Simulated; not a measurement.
Start of a relaxation of hcp Ru (1 0 0) on Si0.5Ge0.5, ordered in pairs of (001) planes (0 0 1) (film strained to the substrate, started from cuts of the bulks and a machine-learned relaxation; slabs Ge12Si18 and Ru32, which can lie off the formulas), prepared with a machine-learned potential:

```
CELL_PARAMETERS angstrom
      5.60108     0.00000    -0.01921
      2.81209     8.40161     0.06376
     -2.19919     1.86720    22.81381
ATOMIC_POSITIONS crystal
  Ge 0.04621 0.97015 0.13967
  Ge 0.41106 0.34530 0.14032
  Ge 0.70599 0.65716 0.12692
  Ge 0.75782 0.13610 0.20387
  Ge 0.07588 0.48845 0.20017
  Ge 0.43243 0.79203 0.20045
  Ge 0.18305 0.93549 0.38563
  Ge 0.55677 0.23735 0.38439
  Ge 0.87066 0.58563 0.38181
  Ge 0.90452 0.06333 0.46200
  Ge 0.23871 0.38996 0.44442
  Ge 0.57639 0.75614 0.44494
  Si 0.44290 0.12973 0.02778
  Si 0.86119 0.19012 0.02482
  Si 0.12366 0.66746 0.02941
  Si 0.17338 0.18777 0.09989
  Si 0.54292 0.49185 0.06025
  Si 0.78764 0.86451 0.06532
  Si 0.62860 0.94730 0.26300
  Si 0.96798 0.28846 0.26244
  Si 0.29807 0.61933 0.26544
  Si 0.32881 0.10397 0.32062
  Si 0.66441 0.43340 0.32188
  Si 0.99702 0.77562 0.32272
  Si 0.79316 0.86446 0.52075
  Si 0.10414 0.22858 0.51515
  Si 0.43958 0.55944 0.49252
  Si 0.45751 0.02483 0.57287
  Si 0.77910 0.42325 0.56164
  Si 0.16386 0.62872 0.56196
  Ru 0.67053 0.24413 0.62624
  Ru 0.17829 0.26299 0.61810
  Ru 0.89802 0.78523 0.62439
  Ru 0.42140 0.76628 0.61746
  Ru 0.31896 0.50058 0.65903
  Ru 0.81085 0.51068 0.65821
  Ru 0.54832 0.00146 0.67375
  Ru 0.06960 0.00536 0.65864
  Ru 0.48300 0.24021 0.73332
  Ru 0.98345 0.24206 0.72516
  Ru 0.73481 0.73297 0.73224
  Ru 0.24113 0.73511 0.72567
  Ru 0.12619 0.48052 0.76327
  Ru 0.62923 0.47816 0.76414
  Ru 0.36087 0.97450 0.76992
  Ru 0.88609 0.97959 0.76505
  Ru 0.27893 0.21271 0.83244
  Ru 0.79606 0.21077 0.83250
  Ru 0.53682 0.70698 0.83557
  Ru 0.04071 0.71382 0.83173
  Ru 0.93665 0.45249 0.86834
  Ru 0.42964 0.45167 0.86805
  Ru 0.17513 0.94914 0.87320
  Ru 0.67756 0.95360 0.86864
  Ru 0.10224 0.18458 0.94018
  Ru 0.58829 0.18904 0.93453
  Ru 0.33473 0.67905 0.94024
  Ru 0.86257 0.68567 0.93571
  Ru 0.73709 0.44254 0.97296
  Ru 0.24923 0.41432 0.98687
  Ru 0.98768 0.93446 0.98113
  Ru 0.50069 0.90576 0.97411
```

Method: PBE (plane waves to 420 eV, PAW). Scalar-relativistic, without spin–orbit coupling; the runs are not spin-polarised. Its k-point mesh 5×3×1, Fermi–Dirac width 0.05 eV.

Held fixed: cell quantities a, b, gamma; free forces relaxed under 0.04 eV/Å.

Question: What does it relax into, and how much energy is released?

Answer: The energy falls by 2.207 eV, and the end has space group P1.

```
CELL_PARAMETERS angstrom
      5.60044     0.00066    -0.08630
      2.81195     8.40175     0.04889
     -2.47125     1.91630    23.03102
ATOMIC_POSITIONS crystal
  Ge 0.03888 0.95095 0.14475
  Ge 0.41390 0.32833 0.14494
  Ge 0.71431 0.64419 0.12494
  Ge 0.76660 0.12299 0.20818
  Ge 0.08189 0.47754 0.20156
  Ge 0.44365 0.77323 0.20124
  Ge 0.19505 0.92687 0.38534
  Ge 0.56184 0.23004 0.38447
  Ge 0.87930 0.57641 0.38148
  Ge 0.92530 0.06296 0.45939
  Ge 0.24881 0.37905 0.44410
  Ge 0.58852 0.74437 0.44257
  Si 0.38868 0.15994 0.02265
  Si 0.91168 0.18105 0.02249
  Si 0.15340 0.67076 0.02413
  Si 0.20323 0.14912 0.10682
  Si 0.54352 0.46345 0.06078
  Si 0.80651 0.85673 0.06081
  Si 0.62840 0.93635 0.26398
  Si 0.97609 0.28110 0.26361
  Si 0.30423 0.60915 0.26679
  Si 0.33838 0.09376 0.32172
  Si 0.67323 0.42193 0.32300
  Si 0.00720 0.76527 0.32369
  Si 0.80089 0.86451 0.51626
  Si 0.13639 0.22210 0.51992
  Si 0.44442 0.55270 0.49037
  Si 0.45222 0.98355 0.56851
  Si 0.76807 0.43643 0.56679
  Si 0.21196 0.64549 0.56492
  Ru 0.65577 0.26366 0.63124
  Ru 0.14909 0.26564 0.62339
  Ru 0.89635 0.77910 0.62313
  Ru 0.40186 0.77811 0.63183
  Ru 0.29394 0.51137 0.66257
  Ru 0.80303 0.51422 0.66353
  Ru 0.55555 0.01405 0.66742
  Ru 0.04587 0.01415 0.66483
  Ru 0.46044 0.24685 0.73091
  Ru 0.96467 0.24689 0.73142
  Ru 0.72039 0.74518 0.73154
  Ru 0.21529 0.74495 0.73117
  Ru 0.11519 0.48810 0.76507
  Ru 0.60758 0.48789 0.76307
  Ru 0.36180 0.98651 0.76498
  Ru 0.86427 0.98636 0.76589
  Ru 0.28622 0.21963 0.83323
  Ru 0.77567 0.22013 0.83328
  Ru 0.53174 0.71877 0.83286
  Ru 0.03165 0.71904 0.83540
  Ru 0.92774 0.45986 0.86673
  Ru 0.42950 0.46147 0.86941
  Ru 0.17761 0.96150 0.86725
  Ru 0.67690 0.95901 0.86950
  Ru 0.09392 0.19421 0.93282
  Ru 0.59510 0.19323 0.93581
  Ru 0.34733 0.69759 0.93533
  Ru 0.84431 0.68851 0.93533
  Ru 0.73670 0.43854 0.97080
  Ru 0.24546 0.43392 0.97148
  Ru 0.99080 0.93425 0.97143
  Ru 0.49995 0.92928 0.97102
```
